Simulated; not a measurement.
Adsorption energy and surface dipole of one O on a slab of composition ScC (8 atoms a cell, 7.0 Å from the lowest to the highest atom), built from the crystal ScC of space group 225, at the in-plane lattice given, started with O 1.9 Å from Sc, worked from the runs' numbers; total energies count from the potentials' own zero.

End structure:

```xyz
9
Lattice="3.3133 0.0000 0.0000 -3.3133 3.3133 0.0000 0.0000 0.0000 26.0000" Properties=species:S:1:pos:R:3 pbc="T T T"
C      0.0000     0.0000     8.0000
C     -1.6567     1.6567    10.3429
C      0.0046    -0.0017    12.7276
C     -1.7451     1.6559    14.9883
Sc     0.0000     0.0000    10.3429
Sc    -1.6567     1.6567     8.0000
Sc    -0.0584    -0.0006    14.9384
Sc    -1.6798     1.6557    12.6466
O      0.7770     1.6565    16.0578
```

Calculation: PBE (plane waves to 420 eV, PAW).

Slab: 9 atoms; k 12x9x1, smearing 0.1 eV, dipole-corrected; 4 atoms held, the rest relaxed; no symmetry held; no spin, no spin-orbit, no U, no dispersion correction. At the end it is bonded to C + Sc. In PBE it is, or lies within 0.03 eV of, the lowest of the starts that converged.

```
quantity                                                            value
----------------------------------------------------------  -------------
slab with the adsorbate                                     -10115.032 eV
clean slab, same cell and mesh                               -9546.373 eV
reference, ½ O2(g)                                            -564.968 eV
area of the cell                                                 10.98 Å²
change of the step from the bottom to the top vacuum level       0.273 eV
```

Question: What is the adsorption energy against this reference?

Answer: E(slab + adsorbate) − E(slab) − E(reference) = -3.69 eV, so in this state the adsorbate is more stable than in the reference, at a coverage of 9.11 a nm².
